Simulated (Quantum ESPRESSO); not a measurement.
## Short convergence ladders for WSi2 (I4mm, 3 atoms in the cell)

```yaml
crystal:
  lattice:
    - [-1.60018, 1.60018, 3.90326]
    - [1.60018, -1.60018, 3.90326]
    - [1.60018, 1.60018, -3.90326]
  atoms:
    - { symbol: Si, position: [0.67141, 0.67141, 0.00000] }
    - { symbol: Si, position: [0.33500, 0.33500, 0.00000] }
    - { symbol: W, position: [0.00000, 0.00000, 0.00000] }
```

Base method: PBE, GBRV 1.5 ultrasoft (PBE) pseudopotentials (plane waves; Quantum ESPRESSO).

Base settings: ecutwfc = 40 Ry; ecutrho = 320 Ry; occupations = smearing; smearing = gaussian; degauss = 0.0073499 Ry; potentials = {Si: si_pbe_v1.uspp.F.UPF, W: w_pbe_v1.2.uspp.F.UPF}; K_POINTS = automatic 7 7 7 0 0 0; conv_thr = 1e-09 Ry; mixing_beta = 0.5.

The count of work is k-points × plane waves × bands × iterations; it is no time. Core times come from one kind of shared machine, to one figure; runs under 30 s give none.

**The k-point mesh**

Only quantities that move along the ladder and can be compared are tabulated.

| K_POINTS | free energy less the last step's (meV/atom) | pressure (GPa) | largest difference of a force vector from the last step's (eV/Å) | count of work / last | core time / last (rough) |
|---|---|---|---|---|---|
| automatic 2 2 2 0 0 0 | 141.88 | 5.65 | 0.363 | 0.022 | – |
| automatic 3 3 3 0 0 0 | 128.58 | 7.08 | 0.480 | 0.041 | – |
| automatic 4 4 4 0 0 0 | 12.09 | 4.99 | 0.187 | 0.080 | – |
| automatic 6 6 6 0 0 0 | -1.63 | 4.12 | 0.018 | 0.18 | 0.3 |
| automatic 7 7 7 0 0 0 | 0.30 | 4.23 | 0.051 | 0.24 | 0.3 |
| automatic 12 12 12 0 0 0 | 0.00 | 4.25 | 0.000 | 1.0 | 1 |

Coarsest K_POINTS that holds the forces within 0.02 eV/Å: not settled: the last two steps still differ by 0.051 eV/Å, over half the tolerance, so the ladder does not show it.

Coarsest K_POINTS that holds the pressure within 0.1 GPa of the last step, with all finer ones: automatic 7 7 7 0 0 0, at 0.24 of the last step's count of work and about 0.3 of the last step's time; the step before is off by 0.12 GPa.

Coarsest K_POINTS that holds the free energy within 5 meV/atom of the last step, with all finer ones: automatic 6 6 6 0 0 0, at 0.18 of the last step's count of work and about 0.3 of the last step's time; the step before is off by 12 meV/atom.

**The k-point mesh at a smearing width of 0.05 eV**

In this ladder: degauss = 0.0036749 Ry.

Only quantities that move along the ladder and can be compared are tabulated.

```tsv
K_POINTS	free energy less the last step's (meV/atom)	largest difference of a force vector from the last step's (eV/Å)	count of work / last	core time / last (rough)
automatic 5 5 5 0 0 0	6.07	0.042	0.092	0.2
automatic 7 7 7 0 0 0	0.40	0.033	0.20	0.3
automatic 11 11 11 0 0 0	0.19	0.041	0.64	0.6
automatic 13 13 13 0 0 0	0.00	0.000	1.0	1
```

Coarsest K_POINTS that holds the free energy within 1 meV/atom of the last step, with all finer ones: automatic 7 7 7 0 0 0, at 0.20 of the last step's count of work and about 0.3 of the last step's time; the step before is off by 6.1 meV/atom.

Coarsest K_POINTS that holds the forces within 0.02 eV/Å: not settled: the last two steps still differ by 0.041 eV/Å, over half the tolerance, so the ladder does not show it.

**The number of bands**

The mesh stays at the base's, so the ladder's end is converged at best in this setting alone.

Only quantities that move along the ladder and can be compared are tabulated.

| nbnd | free energy less the last step's (meV/atom) | pressure (GPa) | largest difference of a force vector from the last step's (eV/Å) | count of work / last | core time / last (rough) |
|---|---|---|---|---|---|
| 11 | 11.11 | 4.41 | 0.056 | 0.54 | 0.7 |
| 13 | 0.00 | 4.23 | 0.000 | 0.38 | 0.5 |
| 15 | 0.00 | 4.23 | 0.000 | 0.39 | 0.5 |
| 43 | 0.00 | 4.23 | 0.000 | 1.0 | 1 |

Coarsest nbnd that holds the forces within 0.01 eV/Å of the last step, with all finer ones: 13, at 0.38 of the last step's count of work; the step before is off by 0.056 eV/Å.

Coarsest nbnd that holds the pressure within 0.1 GPa of the last step, with all finer ones: 13, at 0.38 of the last step's count of work; the step before is off by 0.18 GPa.

Coarsest nbnd that holds the free energy within 2 meV/atom of the last step, with all finer ones: 13, at 0.38 of the last step's count of work; the step before is off by 11 meV/atom.

On the base run: the starting cell has typed, rounded lattice constants, without a prior relaxation at this level. Its lattice was rescaled by up to half a per cent. One atom was moved a little off its site on purpose. Spin polarisation is off. In the base run, with a pressure of about 4 GPa the cell is away from its equilibrium volume at this level.
